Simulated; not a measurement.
Method: PBE with D3(BJ) dispersion (plane waves to 420 eV, PAW).

Plane-averaged electrostatic potential energy along the normal, in eV from the Fermi level, for HF on the 1x1 (0001) surface of hcp Ru, one in a 2x2 cell, started at the site 'top Ru':

(z (Å), V (eV)): (5.10, 5.00); (5.38, 5.00); (5.67, 5.00); (5.95, 4.99); (6.23, 4.99); (6.52, 4.97); (6.80, 4.95); (7.08, 4.89); (7.37, 4.77); (7.65, 4.54); (7.93, 4.06); (8.22, 3.08); (8.50, 1.08); (8.78, -3.64); (9.07, -13.81); (9.35, -24.27); (9.63, -27.87); (9.92, -22.07); (10.20, -11.15); (10.48, -3.34); (10.77, -3.26); (11.05, -10.86); (11.33, -21.93); (11.62, -28.18); (11.90, -25.22); (12.18, -15.09); (12.47, -5.11); (12.75, -2.03); (13.03, -5.76); (13.32, -16.11); (13.60, -25.85); (13.88, -27.99); (14.17, -21.06); (14.45, -9.97); (14.73, -3.08); (15.02, -4.01); (15.30, -12.64); (15.58, -23.29); (15.87, -27.98); (16.15, -23.19); (16.43, -12.34); (16.72, -2.82); (17.00, 1.26); (17.28, 2.95); (17.57, 3.54); (17.85, 2.80); (18.13, 1.68); (18.42, 2.00); (18.70, 2.96); (18.98, 4.44); (19.27, 5.18); (19.55, 5.34); (19.83, 5.39); (20.12, 5.41); (20.40, 5.41); (20.68, 5.42); (20.97, 5.42); (21.25, 5.42); (21.53, 5.42); (21.82, 5.42); (22.10, 5.42); (22.38, 5.42); (22.67, 5.42)

Set-up: 18 atoms, 6.3 Å thick at the start under the adsorbate (thin: gaps and levels are the slab's own); mesh 6x6x1; 0.1 eV smearing; dipole correction on; 8 atoms held, the rest relaxed; no symmetry held; no spin, no spin-orbit, no U. At the end no host atom lies within bonding distance. In D3-corrected PBE it is, or lies within 0.03 eV of, the lowest of the starts that converged.

The surface cell has an area of 25.66 Å². What dipole along the normal does the step between the two vacuum levels imply?

the top vacuum level lies 0.42 eV above the bottom one; p = −ε₀ A ΔV (ε₀ = 0.005526 e/(V·Å)) gives -0.06 e·Å a cell.
